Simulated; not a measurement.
Consider F vacancy in ZnF2 (P4_2/mnm), charge state +1. These are PBE, PAW (plane waves to 420 eV) values and carry that method's errors.

Settings: 72 host sites, the relaxed PBE lattice, the Γ point alone, smearing 0.01 eV, spin-restricted, no image-charge correction. Energies are static. The charge state is imposed; whether it is stable for some Fermi level was not computed. Forms of the defect that were not tried may lie lower.

Barriers: single points on a 2×2×2 k-point mesh shifted by half a step at the bands' geometries.

Relaxed starting cell (atoms counted from 1):

```
Zn24F47
1.0
    9.59942     0.00000     0.00000
    0.00000     9.59942     0.00000
    0.00000     0.00000     9.52692
Zn F
24 47
Direct
  0.23642   0.23637   0.18191
  0.25247   0.25254   0.50046
  0.23640   0.23643   0.81893
  0.24922   0.75034   0.16664
  0.25049   0.74977   0.50032
  0.24929   0.75048   0.83402
  0.75047   0.24938   0.16679
  0.74974   0.25050   0.50052
  0.75026   0.24945   0.83434
  0.75412   0.75430   0.16916
  0.74399   0.74400   0.50040
  0.75426   0.75425   0.83166
  0.99994   0.00006   0.00037
  0.99543   0.99544   0.33587
  0.99532   0.99550   0.66494
  0.00040   0.50038   0.00051
  0.00018   0.50072   0.33400
  0.00025   0.50066   0.66692
  0.50029   0.00043   0.00053
  0.50067   0.00035   0.33406
  0.50081   0.00032   0.66698
  0.51643   0.51662   0.00037
  0.49819   0.49804   0.33270
  0.49809   0.49820   0.66809
  0.34534   0.34512   0.33034
  0.34525   0.34528   0.67042
  0.34944   0.84734   0.00044
  0.34845   0.84760   0.33208
  0.34866   0.84749   0.66858
  0.84725   0.34961   0.00048
  0.84747   0.34860   0.33226
  0.84730   0.34878   0.66882
  0.84969   0.85000   0.00041
  0.84566   0.84580   0.33542
  0.84559   0.84586   0.66541
  0.16360   0.16362   0.00045
  0.14686   0.14678   0.34446
  0.14668   0.14698   0.65642
  0.15114   0.65354   0.00031
  0.15336   0.65151   0.33231
  0.15330   0.65156   0.66837
  0.65365   0.15104   0.00056
  0.65157   0.15335   0.33237
  0.65161   0.15333   0.66870
  0.66090   0.66064   0.00037
  0.64958   0.64952   0.32971
  0.64971   0.64946   0.67110
  0.40048   0.10572   0.16455
  0.40316   0.09847   0.50049
  0.40040   0.10564   0.83642
  0.39826   0.58941   0.15992
  0.40106   0.59522   0.50034
  0.39850   0.58986   0.84063
  0.90737   0.10047   0.16610
  0.89680   0.09480   0.50038
  0.90732   0.10045   0.83476
  0.90443   0.59707   0.16752
  0.90003   0.59716   0.50045
  0.90445   0.59699   0.83339
  0.10562   0.40042   0.16458
  0.09837   0.40311   0.50044
  0.10566   0.40047   0.83640
  0.10025   0.90727   0.16604
  0.09477   0.89681   0.50046
  0.10028   0.90729   0.83467
  0.58956   0.39836   0.15997
  0.59510   0.40093   0.50053
  0.58903   0.39808   0.84101
  0.59686   0.90433   0.16759
  0.59707   0.90002   0.50043
  0.59681   0.90430   0.83349
```
Cell charge +1.

End state 1 differs by these moves (Å; atoms that move under 0.08 Å are left out):

| atom | element | Δx | Δy | Δz |
|---|---|---|---|---|
| 1 | Zn | 0.25 | 0.25 | 0.00 |
| 3 | Zn | 0.25 | 0.25 | 0.00 |
| 10 | Zn | -0.09 | -0.09 | 0.00 |
| 11 | Zn | 0.11 | 0.11 | 0.00 |
| 12 | Zn | -0.09 | -0.09 | 0.00 |
| 13 | Zn | -0.17 | -0.17 | 0.00 |
| 14 | Zn | 0.05 | 0.05 | -0.03 |
| 15 | Zn | 0.05 | 0.05 | 0.03 |
| 22 | Zn | -0.17 | -0.17 | 0.00 |
| 23 | Zn | 0.05 | 0.05 | 0.03 |
| 24 | Zn | 0.05 | 0.05 | -0.03 |
| 25 | F | 0.07 | 0.07 | 0.13 |
| 26 | F | 0.07 | 0.07 | -0.13 |
| 33 | F | -0.11 | -0.11 | 0.00 |
| 36 | F | 1.65 | 1.65 | 0.00 |
| 37 | F | 0.07 | 0.07 | -0.13 |
| 38 | F | 0.07 | 0.07 | 0.13 |
| 45 | F | -0.11 | -0.11 | 0.00 |
| 48 | F | -0.07 | -0.07 | 0.00 |
| 50 | F | -0.07 | -0.07 | 0.00 |
| 60 | F | -0.07 | -0.07 | 0.00 |
| 62 | F | -0.07 | -0.07 | 0.00 |

Problem. What is the computed forward and backward barriers to end state 1 (PBE, PAW)?

Solution. forward 0.41 eV, backward 0.41 eV; at the saddle point atom 36 has neighbours 2 Zn at 1.85 Å. The program found a first-order saddle point.

End state 2 differs by these moves (Å; atoms that move under 0.08 Å are left out):

```csv
atom,element,Δx,Δy,Δz
1,Zn,0.13,0.14,-0.14
3,Zn,0.12,0.13,0.14
4,Zn,-0.15,0.16,0.00
11,Zn,0.05,0.07,0.00
14,Zn,0.00,0.09,0.00
15,Zn,0.10,-0.01,0.02
22,Zn,-0.03,-0.29,-0.14
23,Zn,0.15,-0.11,0.15
25,F,0.04,0.10,0.01
27,F,0.02,-0.08,0.07
28,F,0.03,-0.08,-0.05
36,F,-0.10,-0.09,0.00
37,F,0.06,0.08,-0.10
38,F,0.06,0.03,0.10
39,F,0.09,-0.05,0.07
40,F,0.07,-0.03,-0.05
45,F,-0.16,-0.10,0.03
48,F,0.00,-0.08,0.03
51,F,-0.47,-2.24,-1.49
53,F,0.06,0.05,-0.03
60,F,-0.09,0.01,0.02
63,F,-0.11,0.04,0.01
66,F,-0.03,0.15,0.07
67,F,0.08,-0.04,0.10
68,F,0.13,-0.01,-0.17
```

Problem. Give the forward and backward barriers to end state 2 at the level PBE, PAW.

Solution. forward 0.53 eV, backward 0.53 eV; at the saddle point atom 51 has neighbours Zn at 1.92, Zn at 2.34 Å. The program found a first-order saddle point.

End state 3 differs by these moves (Å; atoms that move under 0.08 Å are left out):

```csv
atom,element,Δx,Δy,Δz
1,Zn,0.00,0.00,-0.28
2,Zn,-0.15,-0.15,0.14
3,Zn,0.15,0.15,0.14
11,Zn,0.10,0.10,0.02
12,Zn,-0.10,-0.10,0.02
22,Zn,-0.18,-0.18,0.01
23,Zn,0.18,0.18,0.01
25,F,0.00,0.00,-3.11
36,F,-0.16,-0.16,-0.10
37,F,0.16,0.16,-0.10
38,F,0.00,0.00,0.21
45,F,-0.11,-0.10,0.04
46,F,0.11,0.11,0.04
51,F,0.00,0.00,0.14
52,F,-0.03,-0.05,-0.07
53,F,0.02,0.05,-0.06
55,F,0.10,0.05,-0.01
56,F,-0.10,-0.05,-0.01
64,F,0.05,0.10,-0.01
65,F,-0.05,-0.10,-0.01
66,F,0.00,0.00,0.14
67,F,-0.05,-0.03,-0.07
68,F,0.06,0.03,-0.07
```

Problem. Estimate the forward and backward barriers to end state 3 that PBE, PAW returns for this input.

Solution. forward 0.91 eV, backward 0.91 eV; at the saddle point atom 25 has neighbours 2 F at 2.47; Zn at 1.91, 2 Zn at 2.31 Å. The program found a first-order saddle point.
